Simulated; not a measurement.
Ta vacancy in epsilon TaN (start: the Ta(2,6-fold) site; 72-site cell, 4×4×4 Γ-centred sampling), charge 0. Computed with PBE, PAW (plane waves to 420 eV).

| Item | Result |
|---|---|
| total energy of the defect cell | -361533.9672 eV |
| total energy of the perfect cell | -371469.2101 eV |
| μ(Ta) in bcc Ta, atoms added −1 | -9932.2503 eV |
| Δμ(Ta), Ta-rich | -0.411 eV |

Problem. Work out the formation energy.

Solution. E_f = E(defect) − E(perfect) − Σ n μ = 9935.243 − (9932.662) = 2.58 eV.
